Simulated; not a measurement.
A zone-centre phonon calculation of BiSb (R3m, 2 atoms in the cell) with the program.

Method: LDA (PW92), default PAW files made with PBE (plane waves).

```xyz
2
Lattice="2.2152 1.2789 3.9553 -2.2152 1.2789 3.9553 0.0000 -2.5579 3.9553" Properties=species:S:1:pos:R:3 pbc="T T T"
Sb     0.0000     0.0000     9.1133
Bi     0.0000     0.0000     2.7524
```

Reference input (self-consistent single point, DFT, LDA (PW92), plane waves, default PAW files made with PBE): basis.ecutwfc = 420 eV; kpoints.mp_grid.grid = 7 7 7; hamiltonian.xc = lda; hamiltonian.pseudopotentials = {kind: paw} (the program's default PAW files); scf.occupations.method = fermi_dirac; scf.occupations.width = 0.1 eV. This run's input differs from it in these lines:

Input:
```diff
@@ -11,3 +11,3 @@
 kpoints:
-  mp_grid: { grid: [7, 7, 7] }
+  mp_grid: { grid: [5, 5, 5] }
 hamiltonian:
@@ -16,7 +16,7 @@
 scf:
-  occupations: { method: fermi_dirac, width: 0.1 }
-output:
-  forces: true
-  eigenvalues: true
-  stress: true
+  occupations: { method: fixed }
+phonons:
+  method: dfpt
+  dielectric: true
+  rigid_motions: translations
```

Log, with long lists cut:

```
SCF iter   1: F=—  HF=-18421.701179 eV  |F-HF|=—  |Δ(HF+E_count)|=         —  Δρ=4.89e-3  dr2=8.37e-3  ethr=1.77e-3  ⟨swp⟩=5.0  Hψ=3205  notcnv=0  defer=74
all-band conjugate gradients solve this SCF's bands
preconditioner: auto → none
SCF iter   2: F=—  HF=-18421.697109 eV  |F-HF|=—  |Δ(HF+E_count)|=   4.07e-3  Δρ=2.03e-3  dr2=1.45e-3  ethr=2.79e-5  ⟨swp⟩=3.1  Hψ=1786  notcnv=0  defer=76
SCF iter   3: F=—  HF=-18421.696916 eV  |F-HF|=—  |Δ(HF+E_count)|=   1.93e-4  Δρ=8.04e-4  dr2=5.66e-4  ethr=4.82e-6  ⟨swp⟩=2.2  Hψ=1217  notcnv=0  defer=76
   [... lines left out ...]
SCF iter   6: F=—  HF=-18421.696762 eV  |F-HF|=—  |Δ(HF+E_count)|=   1.46e-5  Δρ=9.18e-6  dr2=4.96e-8  ethr=3.77e-9  ⟨swp⟩=2.0  Hψ=1321  notcnv=0
SCF iter   7: F=—  HF=-18421.696762 eV  |F-HF|=—  |Δ(HF+E_count)|=  7.82e-10  Δρ=3.30e-6  dr2=7.86e-9  ethr=1.65e-10  ⟨swp⟩=2.0  Hψ=1131  notcnv=0
SCF iter   8: F=—  HF=-18421.696762 eV  |F-HF|=—  |Δ(HF+E_count)|=   3.13e-9  Δρ=7.45e-7  dr2=2.18e-10  ethr=2.62e-11  ⟨swp⟩=2.0  Hψ=1129  notcnv=0
SCF iter   9: F=-18421.696762 eV  HF=-18421.696762 eV  |F-HF|=5.09e-11  |Δ(HF+E_count)|=  3.64e-11  Δρ=3.13e-7  dr2=4.56e-11  ethr=1.00e-12  ⟨swp⟩=8.8  Hψ=4959  notcnv=0
SCF 1 converged in 9 iterations: F = -18421.696762 eV  dr2 = 4.56e-11
WARN: dielectric tensors: whether the bands overlap between the points of the k-mesh is read at points off it: not converged, 0; read, 52 …
   [... lines left out ...]
Crystal: 2 atoms, lattice volume = 67.232 Å³
WARN: field response: inside a basis, on 16×16×16 points, no mesh in reach settles it …
WARN: field response: ε∞ stands inside a basis, on 16×16×16 points …
Free energy (F): -18421.696762 eV
Fermi energy:    9.007212 eV
   [... lines left out ...]
  optical modes at Γ + LO–TO along q̂ = [0.0000, 1.0000, 0.0000]:
      ω (cm⁻¹)  modes    IR ((D/Å)²/amu)
         91.19      1             6.5073
        100.45      1             6.5073
        128.35      1             0.0278
  optical modes at Γ + LO–TO along q̂ = [0.0000, 0.0000, 1.0000]:
      ω (cm⁻¹)  modes    IR ((D/Å)²/amu)
         91.19      2            13.0145
        128.40      1             0.0278
```

The run took 15 iterations over two self-consistent cycles, the first of which is the one in the log. 

Summary of the result:
```
Item                                                                                                    Result
----------------------------------------------------------------------------------------  --------------------
Free energy E − TS (on the zero of these files)                                                 -18421.6968 eV
Top of the valence band (on the code's own zero)                                                       9.01 eV
Gap on the k-point mesh                                                                                0.32 eV
Zone-centre frequencies (cm⁻¹; negative means imaginary)                                  0, 0, 0, 91, 91, 128
ε∞ at this k-point mesh, which may be far from converged in small-gap cells (xx, yy, zz)        116, 116, 69.7
Born charges at this mesh (mean of the diagonal, e)                                          Sb -3.21, Bi 3.21
```

The starting cell comes from a database of computed structures (which also holds hypothetical and non-ambient phases and stackings), without a prior relaxation at this level. Its lattice was rescaled by up to half a per cent. Spin-orbit coupling is off. The frequencies listed for the zone centre hold no LO-TO term. ε∞ and the Born charges are not converged with the k-point mesh: the run's own error estimates are far larger than the values, so neither they nor the LO–TO shifts and IR intensities in the log should be read as properties of BiSb. The gap is that on the mesh only. Whether the bands overlap between its points was not settled, and fixed occupations treat the cell as an insulator.

Cost on one core of a shared machine: roughly 2 min.
